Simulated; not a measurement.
Output of an unnamed-code run (abridged):

```
WARN the atoms were moved onto the symmetric positions of the space group found under crystal.symmetry.tolerance 1.0e-5 (fractional …
WARN dft: RAYON_NUM_THREADS=1 ignored (pool sized by the plan → 1); use --threads N
Pseudopotentials: kind: paw
Pseudopotential: Pb, paw, valence charge 14
Pseudopotential: I, paw, valence charge 17
Crystal: 15 atoms, lattice volume = 1267.832 Å³
Basis set: ecut = 420 eV, 24785 PW (Γ), exchange–correlation on 100×120×288 points (8 copies of the dense FFT grid, shifted against one another)
Bands: 144, of which v1, the nominal top of the filled ones, is band 120 counted from 1 (119 counted from 0)
Symmetry: 4 space group operations
Space group: P2/m (ITA 10), of the structure as read, at distance tolerance 1.1e-4 Å
k-points: 5 of 9
Initial density: superposition of atomic densities (neutral atoms: chi_scale 0, normalization atom)
Initial wavefunctions: pseudopotential atomic-orbital guess
Eigensolver: davidson
Functional: x = pbe(κ = 0.804, μ = 0.2195149727645171), c = pbe(β = 0.06672455060314922)
SCF iter   1: F=—  HF=-134685.047850 eV  |F-HF|=—  |Δ(HF+E_count)|=         —  Δρ=1.25e-2  dr2=8.01e0  ethr=3.10e-3  ⟨swp⟩=10.8  Hψ=3496  notcnv=0  defer=4
all-band conjugate gradients solve this SCF's bands
preconditioner: auto → Resta (q_TF=auto, 2.067 Å⁻¹)
SCF iter   2: F=—  HF=-134682.858949 eV  |F-HF|=—  |Δ(HF+E_count)|=    2.19e0  S|Δr|=    0.00e0  Δρ=5.38e-3  dr2=6.24e-1  ethr=3.10e-3  ⟨swp⟩=3.0  Hψ=1045  notcnv=0  defer=100
SCF iter   3: F=—  HF=-134682.754578 eV  |F-HF|=—  |Δ(HF+E_count)|=   1.04e-1  S|Δr|=    0.00e0  Δρ=2.79e-3  dr2=1.26e-1  ethr=2.60e-4  ⟨swp⟩=2.4  Hψ=1173  notcnv=0  defer=100
SCF iter   4: F=—  HF=-134682.759417 eV  |F-HF|=—  |Δ(HF+E_count)|=   4.84e-3  S|Δr|=    0.00e0  Δρ=8.34e-4  dr2=2.76e-2  ethr=5.24e-5  ⟨swp⟩=2.0  Hψ=795  notcnv=0  defer=100
SCF iter   5: F=—  HF=-134682.759241 eV  |F-HF|=—  |Δ(HF+E_count)|=   1.76e-4  S|Δr|=    0.00e0  Δρ=3.88e-4  dr2=8.31e-3  ethr=1.15e-5  ⟨swp⟩=2.0  Hψ=860  notcnv=0  defer=100
SCF iter   6: F=—  HF=-134682.758461 eV  |F-HF|=—  |Δ(HF+E_count)|=   7.80e-4  S|Δr|=    0.00e0  Δρ=1.35e-4  dr2=3.02e-4  ethr=3.46e-6  ⟨swp⟩=1.6  Hψ=807  notcnv=0  defer=100
SCF iter   7: F=—  HF=-134682.758605 eV  |F-HF|=—  |Δ(HF+E_count)|=   1.44e-4  S|Δr|=    0.00e0  Δρ=3.29e-5  dr2=1.26e-5  ethr=1.26e-7  ⟨swp⟩=2.0  Hψ=827  notcnv=0  defer=100
SCF iter   8: F=—  HF=-134682.758650 eV  |F-HF|=—  |Δ(HF+E_count)|=   4.54e-5  S|Δr|=    0.00e0  Δρ=7.76e-6  dr2=9.74e-7  ethr=5.25e-9  ⟨swp⟩=2.0  Hψ=1220  notcnv=0  defer=100
SCF iter   9: F=-134682.758651 eV  HF=-134682.758651 eV  |F-HF|=3.82e-8  |Δ(HF+E_count)|=   6.13e-7  S|Δr|=    0.00e0  Δρ=2.19e-6  dr2=9.24e-8  ethr=4.17e-11  ⟨swp⟩=15.6  Hψ=4924  notcnv=0
SCF 1 converged in 9 iterations: F = -134682.758651 eV  dr2 = 9.24e-8
SCF converged after 9 iterations
Stability not checked (fill_not_monotonic)
Free energy (F): -134682.758651 eV
Harris-Foulkes:  -134682.758651 eV  (|F-HF|=3.82e-8)
Internal energy: -134682.758651 eV  (E = F + TS)
E sigma→0 (E₀):  -134682.758651 eV
Fermi energy:    0.728000 eV
Step filling:    the computed levels leave a gap of 2.2033 eV = 22.0 smearing widths
--- Per-component energies (eV) ---
  E_band       = -5639.275376
  E_kinetic    = 3031.906531
  E_local      = -97349.936344  (includes V_loc(G=0)·N_el)
  E_nonlocal   = 2672.464529
  E_hartree    = 46199.128548
  E_xc         = -2104.217997
  E_vxc        = -1792.441184  (∫ρ·V_xc dr)
  E_paw        = -99782.466682  (= ΣΔE_a)
  E_vpaw       = -4599.469311  (= ΣTr[D̂ρ^β])
  E_aug_tail   = -0.024973  (compensation charges beyond the density's cutoff)
  E_ewald      = 12650.387737
  E_smearing   = 0.000000  (= −TS)
  E_closure    = 0.000000  (closes the sum)
  Σ components = -134682.758651   (vs F -134682.758651, Δ=0.00e0)
--- Forces (eV/Å), atoms counted from 1 ---
  atom   1  Pb     0.00000000     0.00000000     0.78955846
  atom   2  Pb     0.00000000    -0.00000000    -0.47004546
  atom   3  Pb     0.00000000     0.00000000     0.00000000
  atom   4  Pb     0.00000000     0.00000000     0.47004546
  atom   5  Pb     0.00000000    -0.00000000    -0.78955846
  atom   6  I     -0.38197665     0.28265066     0.10405878
  atom   7  I      0.38197665    -0.28265066     0.10405878
  atom   8  I     -0.31848762    -0.20289812    -0.34044784
  atom   9  I      0.31848762     0.20289812    -0.34044784
  atom  10  I     -0.09106074     0.09841744     0.00000000
  atom  11  I      0.09106074    -0.09841744    -0.00000000
  atom  12  I     -0.31848762    -0.20289812     0.34044784
  atom  13  I      0.31848762     0.20289812     0.34044784
  atom  14  I     -0.38197665     0.28265066    -0.10405878
  atom  15  I      0.38197665    -0.28265066    -0.10405878
  max |Σ_I F_I| component: 5.55e-17 eV/Å
--- Stress (GPa, compression-positive) ---
       -0.584728       0.093864       0.000000
        0.093864      -0.678285      -0.000000
        0.000000      -0.000000      -0.491516
  P = ⅓ Tr σ = -0.5848 GPa (-5.848 kbar)
  The stress holds the Pulay correction. Without it, at fixed plane waves, as pw.x and ABINIT print it: P = -0.5922 GPa
--- Band table (eV; the first three rows and the last of 5) ---
  k-point 0: bands = ["-44.4540", "-44.4540", "-44.4540", "-44.4540", "-44.4455", "-44.4454", "-44.4454", "-44.4454", "-44.4362", "-44.4362", "-44.4362", "-44.4362", "-44.4048", "-44.4048", "-44.4047", "-44.4047", "-44.4041", "-44.4041", "-44.4041", [...]
  k-point 1: bands = ["-44.4540", "-44.4540", "-44.4540", "-44.4540", "-44.4455", "-44.4454", "-44.4454", "-44.4454", "-44.4362", "-44.4362", "-44.4362", "-44.4362", "-44.4048", "-44.4048", "-44.4047", "-44.4047", "-44.4041", "-44.4041", "-44.4041", [...]
  k-point 2: bands = ["-44.4540", "-44.4540", "-44.4540", "-44.4540", "-44.4455", "-44.4454", "-44.4454", "-44.4454", "-44.4362", "-44.4362", "-44.4362", "-44.4362", "-44.4048", "-44.4048", "-44.4047", "-44.4047", "-44.4041", "-44.4041", "-44.4041", [...]
  k-point 4: bands = ["-44.4540", "-44.4540", "-44.4540", "-44.4540", "-44.4455", "-44.4454", "-44.4454", "-44.4454", "-44.4362", "-44.4362", "-44.4362", "-44.4362", "-44.4048", "-44.4048", "-44.4047", "-44.4047", "-44.4041", "-44.4041", "-44.4041", [...]
```

The structure:

```xyz
15
Lattice="7.3659 0.0000 0.0000 0.0000 8.1093 0.0000 0.0000 0.0000 21.2254" Properties=species:S:1:pos:R:3 pbc="T T T"
Pb     0.0000     6.0819     6.0000
Pb     0.0000     2.0273     8.3063
Pb     0.0000     6.0819    10.6127
Pb     0.0000     2.0273    12.9190
Pb     0.0000     6.0819    15.2254
I      1.9081     3.3789     6.0000
I      5.4578     0.6758     6.0000
I      1.9081     7.4335     8.3063
I      5.4578     4.7304     8.3063
I      1.9081     3.3789    10.6127
I      5.4578     0.6758    10.6127
I      1.9081     7.4335    12.9190
I      5.4578     4.7304    12.9190
I      1.9081     3.3789    15.2254
I      5.4578     0.6758    15.2254
```

### Question
Reconstruct the input of this run.

### Answer
Other spellings and defaults could give the same log, and not every line can be read from it. The input that was run (DFT, PBE, plane waves, PAW files):

Unnamed-code input:
```yaml
# PbI2
crystal:
  lattice:
    - [7.365885, 0.000000, 0.000000]
    - [0.000000, 8.109255, 0.000000]
    - [0.000000, 0.000000, 21.225400]
  atoms:
    - { symbol: Pb, position: [0.000000, 0.750000, 0.282680] }
    - { symbol: Pb, position: [0.000000, 0.250000, 0.391338] }
    - { symbol: Pb, position: [0.000000, 0.750000, 0.500000] }
    - { symbol: Pb, position: [0.000000, 0.250000, 0.608658] }
    - { symbol: Pb, position: [0.000000, 0.750000, 0.717320] }
    - { symbol: I, position: [0.259050, 0.416667, 0.282680] }
    - { symbol: I, position: [0.740950, 0.083333, 0.282680] }
    - { symbol: I, position: [0.259050, 0.916667, 0.391338] }
    - { symbol: I, position: [0.740950, 0.583333, 0.391338] }
    - { symbol: I, position: [0.259050, 0.416667, 0.500000] }
    - { symbol: I, position: [0.740950, 0.083333, 0.500000] }
    - { symbol: I, position: [0.259050, 0.916667, 0.608658] }
    - { symbol: I, position: [0.740950, 0.583333, 0.608658] }
    - { symbol: I, position: [0.259050, 0.416667, 0.717320] }
    - { symbol: I, position: [0.740950, 0.083333, 0.717320] }
basis:
  ecutwfc: 420.0
kpoints:
  mp_grid: { grid: [3, 3, 1] }
hamiltonian:
  xc: pbe
  pseudopotentials: { paw: { folder: ./paw }, kind: paw }
scf:
  occupations: { method: cold, width: 0.1 }
output:
  forces: true
  eigenvalues: true
  stress: true
```

The starting cell comes from a database of computed structures (which also holds hypothetical and non-ambient phases and stackings), without a prior relaxation at this level. The slab is cut from that crystal, and its faces are unrelaxed. Its lattice was rescaled in the plane by a random factor within 2.5 % of one. Spin-orbit coupling is off. Spin polarisation is off, though cut faces can carry moments; a gap of a slab can lie between surface states.

The unnamed code is a first-principles code.
